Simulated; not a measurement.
Take TiCr2 in the cubic Laves (MgCu2 type) structure (space group Fd-3m, No. 227; a = 6.779 Å; non-magnetic; a cell from a computed database, its experimental status unchecked) as the base. Axes: x, y, z lie along the cube axes.

The values are results of Kohn–Sham DFT with the PBEsol functional, run with PAW and 420 eV plane waves, no spin-orbit coupling, not measurements.

One thing is altered: the cell is scaled by 0.9784 in all directions; the atoms relax in the strained cell.

Stress of the strained cell less that of the base (GPa, compression positive):
```
   16.0     0.0     0.0
    0.0    16.0     0.0
    0.0     0.0    16.0
```

Which secant stiffness values (nonlinear terms included at this strain) does this give?

B = −ΔP/(ΔV/V₀) with ΔV/V₀ = -0.0634: B ≈ 252 GPa.

As a check, the harmonic strain energy −½ V₀ Δσ:ε is 42 meV/atom; the computed energy rise is 39 meV/atom.

No phonon test of stability was made. Starting moments died away, wholly or in part, for the base; another magnetic solution may exist. All final runs are without spin polarisation.
